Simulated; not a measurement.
Base system: ZnCu₂SnS₄ (space group I-4, No. 82; a = 5.374 Å, c = 10.754 Å).

The change: every Sn is replaced by Pb; the structure is relaxed again.

Levels (PAW, earlier PAW set): PBEsol (420 eV, no SOC); r2SCAN (500 eV, no spin-orbit coupling).

The geometry is relaxed with PBEsol.

| Item | Value |
|---|---|
| PBEsol pressure | 0.0 GPa |

Problem. What does r2SCAN give at this geometry for the pressure?

Solution. The pressure goes from zero to 1.7 GPa.

Single points use the geometry relaxed with PBEsol. Their cutoffs differ, which shifts pressures a little. Whether these cells are dynamically stable was not tested. As relaxed here, ZnCu2PbS4 is a hypothetical phase, not in the database extracts checked. The final runs are not spin-polarised.
